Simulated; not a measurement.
Consider HfO$_{2}$ in the fluorite structure (space group Fm-3m, No. 225; a = 5.098 Å). Axes: x, y, z lie along the cube axes.

(Cell as relaxed with PBE.)

Levels (PAW, earlier PAW set): PBE (420 eV, no spin-orbit coupling); r2SCAN (500 eV, no spin-orbit coupling).

Each level relaxes its own structure.

| base | PBE | r2SCAN |
|---|---|---|
| volume per atom | 11.04 Å³ | 10.79 Å³ |
| lattice parameter a | 5.098 Å | 5.059 Å |
| band gap | 3.75 eV | 4.30 eV |

It is then changed as follows: a free-standing slab of 3 layers (9 atoms, 3 a layer) is cut normal to [111], with 15 Å of vacuum and the in-plane cell held at bulk.

```tsv
quantity	PBE	r2SCAN
band gap	4.12 eV	4.69 eV
excess energy per area of both faces (slab less bulk energy over the cell's area: twice a surface energy)	1.75 J/m²	2.21 J/m²
shortest interatomic distance	2.157 Å	2.142 Å
gap character	direct at M	direct at M
```

PBE's band gap lies 0.57 eV below r2SCAN's; PBE's excess energy per area of both faces lies 0.453 J/m² below r2SCAN's; PBE's shortest interatomic distance lies 0.015 Å above r2SCAN's (0.7 %); the two agree on the gap character. Neither level is exact; r2SCAN is the comparison here, not a measurement.

Slab and bulk use different k-meshes, which limits the precision of the excess energy. With Hf present, leaving out spin-orbit coupling can change the band edges. Whether these cells are dynamically stable was not tested. This is not the structure that HfO2 has at room temperature and ambient pressure. k-point labels follow each cell's own Brillouin zone.
